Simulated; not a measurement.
L1₂ (Cu3Au-type) Ni3Al, treated with PBEsol (PAW).

Total energies, extrapolated to zero smearing (they compare only within this program, potentials and cutoff):

Magnetic elements are taken in their magnetic phases.

```csv
system,energy (eV/atom)
"L1₂ (Cu3Au-type) Ni3Al, relaxed",-4485.3120
fcc Al,-524.5471
fcc Ni,-5804.9745
```

Task: Work out the formation enthalpy per atom.

Result: ΔH_f ≈ ΔE = -4485.3120 − [1 × (-524.5471) + 3 × (-5804.9745)]/4 = -0.444 eV/atom (0 K, no vibrations). The reference value is -0.420 ± 0.02 eV/atom (measured, 298 K, copied from a table, unchecked, no zero-point or thermal correction; as tabulated in Wang et al. (2021), doi:10.1038/s41598-021-94550-5), a difference of -0.024 eV/atom.

The PAW data were made under PBE.

The crystal was run with parallel moments.

The program is a code for electronic structure.
